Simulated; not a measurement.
## From total energies to the order of phases: HfO2 with one Ba and one O vacancy

Cells of 16 cation and 32 anion sites of HfO2, atoms and cell relaxed at PBE from the phase named, static lattice at 0 K. Energies are per cation site over the monoclinic cell of the same make-up. Metal guests replace cations. A vacancy empties an O site next to the guests. Where both kinds of O site were run, the lower is taken. These are ordered model cells; other placings weren't searched. The tetragonal start left its phase on relaxing and isn't shown.

Plane-wave PAW runs of the program, PBE at 420 eV, r2SCAN at 500 eV on the PBE geometry, without spin–orbit coupling or a Hubbard term. No spin polarisation.

```csv
phase,"total energy of the cell, PBE (eV)",volume (Å³),"highest filled to lowest empty level, PBE (eV)",space group at the end
monoclinic,-259442.644,575.5,3.67,P1
polar orthorhombic,-259442.052,565.6,3.73,P1
antipolar orthorhombic,-259442.601,560.9,4.19,P1
```

Task: Give each phase's energy per cation site against the monoclinic cell, and name the lowest of the phases shown.

Result: 
- polar orthorhombic: (-259442.052 − (-259442.644)) eV / 16 = +37 meV
- antipolar orthorhombic: (-259442.601 − (-259442.644)) eV / 16 = +3 meV

The monoclinic cell is the lowest shown in PBE, but the antipolar orthorhombic one lies only 3 meV a site above it, and no finer mesh or tighter threshold was run to tell them apart; surfaces, strain and heat, which films add, aren't in these numbers. On the same geometries r2SCAN gives +29 meV (polar orthorhombic), -12 meV (antipolar orthorhombic).
